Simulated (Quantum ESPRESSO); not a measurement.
Checking a run of Quantum ESPRESSO on Sr5Ir3O11 (C2, 19 atoms in the cell). The aim is a self-consistent single point with DFT, PBEsol, plane waves, GBRV 1.5 ultrasoft (PBESOL) pseudopotentials.

Cell that was meant: a = 3.9744 Å, b = 3.9744 Å, c = 16.7703 Å, α = 90.20°, β = 90.20°, γ = 90.93°.

Part of the input:

```fortran
/
&system
  ibrav = 0
  nat = 18
  ntyp = 3
  ecutwfc = 40
  ecutrho = 320
```

Output, abridged:

```
     G-vector sticks info
     --------------------
     sticks:   dense  smooth     PW     G-vecs:    dense   smooth      PW
   [... lines left out ...]
        k(   11) = (  -0.2851656   0.2805756  -0.0014454), wk =   0.0800000
        k(   12) = (  -0.4277485   0.1402878  -0.0021680), wk =   0.0800000
        k(   13) = (   0.1425828  -0.4208635   0.0007227), wk =   0.0800000

     Dense  grid:   172875 G-vectors     FFT dimensions: (  45,  45, 192)

     Smooth grid:    61021 G-vectors     FFT dimensions: (  32,  32, 128)

     Initial potential from superposition of free atoms

     starting charge     153.3461, renormalised to     155.0000

     negative rho (up, down):  7.402E-01 6.672E-01
     Self-consistent Calculation

     iteration #  1     ecut=    40.00 Ry     beta= 0.20

---- Real-time Memory Report at c_bands before calling an iterative solver
           767 MiB given to the printing process from OS
           450 MiB allocation reported by mallinfo(arena+hblkhd)
------------------

     negative rho (up, down):  7.040E-01 6.396E-01

     total energy              =   -1213.80855219 Ry
     estimated scf accuracy    <      21.85394393 Ry

     total magnetization       =     0.94 Bohr mag/cell
     absolute magnetization    =     1.37 Bohr mag/cell

   [... lines left out ...]
     atom   9 (R=0.206)  charge=  5.3900  magn=  0.0850
     atom  10 (R=0.206)  charge=  5.3425  magn=  0.0128
     atom  11 (R=0.206)  charge=  5.3427  magn=  0.0128
     atom  12 (R=0.206)  charge=  5.3542  magn=  0.0217
     atom  13 (R=0.206)  charge=  5.3475  magn=  0.0369
     atom  14 (R=0.206)  charge=  5.4551  magn=  0.0950
     atom  15 (R=0.206)  charge=  5.4549  magn=  0.0954
     atom  16 (R=0.206)  charge=  5.4459  magn=  0.0945
     atom  17 (R=0.206)  charge=  5.4142  magn=  0.1535
     atom  18 (R=0.206)  charge=  5.4412  magn=  0.1010
     End of self-consistent calculation

     the Fermi energy is    11.1101 ev

!    total energy              =   -1218.55778400 Ry
     estimated scf accuracy    <          5.0E-11 Ry
     smearing contrib. (-TS)   =       0.00014638 Ry
     internal energy E=F+TS    =   -1218.55793038 Ry

     total magnetization       =     2.53 Bohr mag/cell
     absolute magnetization    =     2.79 Bohr mag/cell

     convergence has been achieved in  35 iterations

     negative rho (up, down):  6.720E-01 6.080E-01

     Forces acting on atoms (cartesian axes, Ry/au):

     atom    1 type  1   force =     0.00267762    0.00124890   -0.00566610
     atom    2 type  1   force =    -0.00184573   -0.00207156   -0.01175048
   [... lines left out ...]
     Total force =     0.052388     Total SCF correction =     0.000018
   [... lines left out ...]

     negative rho (up, down):  6.720E-01 6.080E-01
          total   stress  (Ry/bohr**3)                   (kbar)     P=      -77.98
  -0.00052393  -0.00002294  -0.00000347          -77.07       -3.37       -0.51
  -0.00002294  -0.00054458   0.00000576           -3.37      -80.11        0.85
  -0.00000347   0.00000576  -0.00052181           -0.51        0.85      -76.76

   JOB DONE.
```

Question: Can these results be used? Check the input.

Answer: The run is not sound. The fault is an atom count that does not match the list of atoms. The program trusts the stated count: too many runs off the end of the list, too few drops the atoms at the end of the list, here with only a warning. To fix it, make the count match the list. The run converged in 35 iterations without an error; against the sound input the pressure goes from -7.00 to -7.80 GPa, the largest force goes from 0.305 to 0.593 eV/Å and the size of the net moment goes from 0.10 to 0.14 μB/atom. The full log also holds: “Warning: card O     0.0098300000    0.5575100000    0.3793200000 ignored”.

The sound input it was made from differs as follows (other fixes are possible):
```diff
-  nat = 18
+  nat = 19
```

With that input, the run converged in 27 iterations: free energy E − TS -17017.9812 eV; Fermi level (on the code's own zero) 11.26 eV; pressure -7.00 GPa; largest force (vector length) 0.305 eV/Å; size of the cell's spin moment 1.95 μB (DFT, PBEsol, plane waves, GBRV 1.5 ultrasoft (PBESOL) pseudopotentials).

On the sound input: the starting cell comes from a database of computed structures (which also holds hypothetical and non-ambient phases and stackings), without a prior relaxation at this level. The three Ir atoms were started with parallel moments, and no other magnetic order was tried. Spin–orbit coupling, which is strong in iridium, is left out. With a pressure of about -7 GPa the cell is away from its equilibrium volume at this level. Without a gap this mesh is coarse (it stands for a supercell whose shortest vector is 17 Å).
